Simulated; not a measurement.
Consider interstitial H in epsilon TaN, neutral cell. The step: H moves alone to another site; the atom moves 2.92 Å along (0.00, 0.00, -1.00) of the unit cell; the moving atom starts with neighbours 4 N at 2.32, 2 N at 2.45; 2 Ta at 1.93, 2 Ta at 2.11 Å and ends with 4 N at 2.32, 2 N at 2.45; 2 Ta at 1.93, 2 Ta at 2.11 Å. A PBE band (plane-wave PAW, a 2×2×3 k-point mesh shifted by half a step along c, 72 host sites, 37 SCF runs with any check of the saddle's order, static, no finite-size correction) gives a forward barrier of 2.32 eV. The saddle point's order was not checked, and it lies on a symmetry element of the cell, where a band can be held. Sites that were not tried may lie lower.

Single points at the band's start and saddle point can refine it. Rough cost of one point, in units of the band's mean SCF on the same machine:

```
Level                                                                  Cost of one point
---------------------------------------------------------------------  -----------------
PBE, a 4×4×4 k-point mesh shifted by half a step along c                         about 7
r2SCAN at 500 eV, a 2×2×3 k-point mesh shifted by half a step along c            about 3
```

Which of these move the barrier by more than 0.1 eV, and how far does each move it?

PBE, a 4×4×4 k-point mesh shifted by half a step along c: +0.06 eV; r2SCAN at 500 eV, a 2×2×3 k-point mesh shifted by half a step along c: +0.25 eV. Each functional is compared with PBE at the same k-points.

The program is a first-principles code.
